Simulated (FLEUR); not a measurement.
**Several settings converged on the (001) slab of MoSi2 (cut from a parent of space group no. 139; 6 atoms in the cell)**

```
CELL_PARAMETERS angstrom
      3.19395     0.00000     0.00000
      0.00000     3.19395     0.00000
      0.00000     0.00000    20.48291
ATOMIC_POSITIONS crystal
  Si 0.50000 0.50000 0.65825
  Si 0.00000 0.00000 0.34175
  Mo 0.00000 0.00000 0.59533
  Si 0.00000 0.00000 0.46759
  Si 0.50000 0.50000 0.53241
  Mo 0.50000 0.50000 0.40466
```

Base method: PBE, all-electron FLAPW (FLEUR, film geometry), scalar-relativistic valence in FLEUR.

Base settings: Kmax = 3.6 1/bohr; GmaxXC = 14.4 1/bohr; xcFunctional = pbe; jspins = 1; l_soc = F; mode = hist; fermiSmearingEnergy = 0.00367493 Htr; mesh (inpgen div1-3) = 5 5 1; inpgen gamma flag = false; Gmax = 14.4 1/bohr.

**The k-point mesh**

Moved along: kpt_gamma.

Only quantities that move along the ladder and can be compared are tabulated.

```csv
kpt_div,free energy less the last step's (meV/atom),largest difference of a force vector from the last step's (eV/Å)
2 2 1,101.96,2.047
4 4 1,11.44,0.118
5 5 1,-0.82,0.083
7 7 1,0.87,0.044
9 9 1,0.86,0.009
12 12 1,-0.04,0.003
14 14 1,0.00,0.000
```

Coarsest kpt_div that holds the free energy within 0.5 meV/atom of the last step, with all finer ones: 12 12 1; the step before is off by 0.86 meV/atom.

Coarsest kpt_div that holds the forces within 0.01 eV/Å of the last step, with all finer ones: 9 9 1; the step before is off by 0.044 eV/Å.

**The setting dVac**

Moved along: dTilda.

The mesh stays at the base's, so the ladder's end is converged at best in this setting alone.

Only quantities that move along the ladder and can be compared are tabulated.

| dVac | free energy less the last step's (meV/atom) |
|---|---|
| 17.07 bohr | -2.29 |
| 17.57 bohr | -1.41 |
| 18.57 bohr | -1.24 |
| 20.07 bohr | -1.21 |
| 21.07 bohr | 0.02 |
| 23.07 bohr | 0.00 |

In film geometry dVac sets where the vacuum region begins, not how much vacuum there is. The free energy is nearly flat from 18.57 to 20.07 bohr, then jumps by 1.2 meV/atom at 21.07 bohr. Such a jump looks numerical rather than physical, so the agreement of the last two steps doesn't prove convergence to better than about 1 meV/atom.

On the base run: the starting cell has typed, rounded lattice constants, without a prior relaxation at this level. The slab is cut from that crystal, and its faces are unrelaxed. Its lattice was rescaled by up to half a per cent. Spin polarisation is off. Values depend on the basis (sphere radii, cutoffs, local orbitals), which need not be converged.
